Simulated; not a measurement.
A calculation on MgF₂ (Pa-3, No. 205, 12 atoms in the cell; start mp-1746; a measured phase of this formula has another space group) returned lattice constant a 4.954 Å, cohesive energy 4.96 eV/atom.

Task: Which level of theory produced these numbers?
A. r²SCAN+rVV10
B. PBEsol
C. LDA
D. PBE

Result: B, PBEsol

The others give: LDA 4.868 Å, 5.46 eV/atom; r²SCAN+rVV10 4.919 Å, 5.02 eV/atom; PBE 5.015 Å, 4.73 eV/atom.

Unless a cell is named, each level is at its own relaxed cell (LDA 9.61, PBE 10.51, PBEsol 10.13, r²SCAN+rVV10 9.92 Å³/atom).

Caveats: the relaxation could not lower the start's symmetry, so the cell can be a saddle point above a distorted one (LDA, r²SCAN+rVV10, PBE, PBEsol). The program's density-functional and Hartree–Fock values are scalar-relativistic unless marked +SOC, with PAW data made under PBE.

A start named mp-… is a Materials Project structure, which need not be a measured phase.
